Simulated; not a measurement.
Input for (PbTiO3)1/(NaNbO3)3 cubic perovskite (001) superlattice on PbTiO3 (PbTiO3 and NaNbO3 held in this type, which need not be the stable form; untilted, as the cell's symmetry holds it, where a distortion can lie lower; ending in P4mm with a mean c/a of 1.05, so no longer cubic):

Input:
```yaml
crystal:
  lattice:
    - [3.966525508, 0.0, 0.0]
    - [0.0, 3.966525508, 0.0]
    - [0.0, 0.0, 16.069923492]
  atoms:
    - { symbol: Pb, position: [0.0, 0.0, 0.0] }
    - { symbol: O, position: [0.5, 0.5, 0.0] }
    - { symbol: Ti, position: [0.5, 0.5, 0.1234146] }
    - { symbol: O, position: [0.5, 0.0, 0.1234146] }
    - { symbol: O, position: [0.0, 0.5, 0.1234146] }
    - { symbol: Na, position: [0.0, 0.0, 0.2478861] }
    - { symbol: O, position: [0.5, 0.5, 0.2478861] }
    - { symbol: Nb, position: [0.5, 0.5, 0.3734146] }
    - { symbol: O, position: [0.5, 0.0, 0.3734146] }
    - { symbol: O, position: [0.0, 0.5, 0.3734146] }
    - { symbol: Na, position: [0.0, 0.0, 0.498943] }
    - { symbol: O, position: [0.5, 0.5, 0.498943] }
    - { symbol: Nb, position: [0.5, 0.5, 0.6244715] }
    - { symbol: O, position: [0.5, 0.0, 0.6244715] }
    - { symbol: O, position: [0.0, 0.5, 0.6244715] }
    - { symbol: Na, position: [0.0, 0.0, 0.75] }
    - { symbol: O, position: [0.5, 0.5, 0.75] }
    - { symbol: Nb, position: [0.5, 0.5, 0.8755285] }
    - { symbol: O, position: [0.5, 0.0, 0.8755285] }
    - { symbol: O, position: [0.0, 0.5, 0.8755285] }
basis:
  ecutwfc: 420
  ecutrho_ratio: 4
  xc_grid: 2
kpoints:
  mp_grid: { grid: [9, 9, 3] }
hamiltonian:
  xc: pbe
  dispersion: none
  pseudopotentials: { kind: paw }
scf:
  n_extra_bands: 27
  occupations: { method: fermi_dirac, width: 0.05 }
output:
  forces: true
  stress: true
  eigenstates:
    kpoints:
      - [0, 0, 0]
      - [0, 0, 0.5]
      - [0.5, 0.5, 0]
      - [0.5, 0, 0]
      - [0, 0.5, 0]
    e_range: [-4.0, 6.0]
    localisation: true
relax:
  f_tol: 0.02
  max_steps: 60
  cell: { fix: [a, b, angles], stress_tol: 0.08 }
```

Calculation: PBE (plane waves to 420 eV, PAW). Scalar-relativistic, without spin–orbit coupling; the runs are not spin-polarised. Its k-point mesh 9×9×3, Fermi–Dirac width 0.05 eV.

Question: What does the end of the output print (band table and long remarks left out, numbers rounded to eight decimals)?

Answer: 
```
SCF converged after 7 iterations
Free energy (F): -39350.634802 eV
Harris-Foulkes:  -39350.634802 eV  (|F-HF|=5.82e-11)
Internal energy: -39350.634802 eV  (E = F + TS)
E sigma→0 (E₀):  -39350.634802 eV
Fermi energy:    8.260430 eV
--- Per-component energies (eV) ---
  E_band       = -1420.571262
  E_kinetic    = 4199.401379
  E_local      = -12613.970169  (includes V_loc(G=0)·N_el)
  E_nonlocal   = 1615.799945
  E_hartree    = 4456.962867
  E_xc         = -1850.914657
  E_vxc        = -2177.147262  (∫ρ·V_xc dr)
  E_paw        = -23347.238722  (= ΣΔE_a)
  E_vpaw       = -1358.610136  (= ΣTr[D̂ρ^β])
  E_aug_tail   = 0.029181  (compensation charges beyond the density's cutoff)
  E_ewald      = -11810.704628
  E_smearing   = 0.000000  (= −TS)
  E_closure    = 0.000000  (closes the sum)
  Σ components = -39350.634802   (vs F -39350.634802, Δ=0.00e0)
--- Forces (eV/Å), atoms counted from 1 ---
  atom   1  Pb    0.00000000    0.00000000     0.00091124
  atom   2  O     0.00000000    0.00000000     0.00378550
  atom   3  Ti     0.00000000    0.00000000     0.00012397
  atom   4  O      0.00000000    0.00000000     0.00512150
  atom   5  O     0.00000000     0.00000000     0.00512150
  atom   6  Na    0.00000000    0.00000000     0.00417042
  atom   7  O      0.00000000     0.00000000    -0.01258752
  atom   8  Nb    0.00000000    0.00000000     0.00625967
  atom   9  O     0.00000000     0.00000000    -0.00502948
  atom  10  O      0.00000000    0.00000000    -0.00502948
  atom  11  Na    0.00000000    0.00000000     0.00836199
  atom  12  O      0.00000000     0.00000000    -0.00508837
  atom  13  Nb    0.00000000    0.00000000     0.00935049
  atom  14  O     0.00000000     0.00000000    -0.00460832
  atom  15  O      0.00000000    0.00000000    -0.00460832
  atom  16  Na    0.00000000    0.00000000     0.00524564
  atom  17  O      0.00000000     0.00000000    -0.00899204
  atom  18  Nb     0.00000000    0.00000000    -0.00015656
  atom  19  O     0.00000000     0.00000000    -0.00117439
  atom  20  O      0.00000000    0.00000000    -0.00117439
  max |Σ_I F_I| component: 3.07e-6 eV/Å
--- Stress (GPa, compression-positive) ---
       -2.612654       0.000000      0.000000
        0.000000      -2.612654       0.000000
       0.000000       0.000000       0.011418
  P = ⅓ Tr σ = -1.7380 GPa (-17.380 kbar)
--- Relaxed structure (27 steps of the walk, 22 accepted, 2 SCFs on fresh bases) ---
  F+E_penalty+E_count = -39350.63480210 eV   max|allowed force component| = 1.259e-2 eV/Å   (the final SCF, on the basis selected at the relaxed cell)
  cell:  # Å, volume = 261.6368 Å³
    - [3.96652551, 0.0, 0.0]
    - [0.0, 3.96652551, 0.0]
    - [0.0, 0.0, 16.62946438]
  atoms:
    - { symbol: Pb, position: [0.0, 0.0, 0.02637318] }
    - { symbol: O, position: [0.5, 0.5, -0.01415752] }
    - { symbol: Ti, position: [0.5, 0.5, 0.14211675] }
    - { symbol: O, position: [0.5, 0.0, 0.11921791] }
    - { symbol: O, position: [0.0, 0.5, 0.11921791] }
    - { symbol: Na, position: [0.0, 0.0, 0.26979160] }
    - { symbol: O, position: [0.5, 0.5, 0.24638915] }
    - { symbol: Nb, position: [0.5, 0.5, 0.38196399] }
    - { symbol: O, position: [0.5, 0.0, 0.36794756] }
    - { symbol: O, position: [0.0, 0.5, 0.36794756] }
    - { symbol: Na, position: [0.0, 0.0, 0.51556034] }
    - { symbol: O, position: [0.5, 0.5, 0.49251865] }
    - { symbol: Nb, position: [0.5, 0.5, 0.62801547] }
    - { symbol: O, position: [0.5, 0.0, 0.61385485] }
    - { symbol: O, position: [0.0, 0.5, 0.61385485] }
    - { symbol: Na, position: [0.0, 0.0, 0.76168129] }
    - { symbol: O, position: [0.5, 0.5, 0.73859103] }
    - { symbol: Nb, position: [0.5, 0.5, 0.87425600] }
    - { symbol: O, position: [0.5, 0.0, 0.85950262] }
    - { symbol: O, position: [0.0, 0.5, 0.85950262] }
```

Cost: around 25 core-minutes (rough).
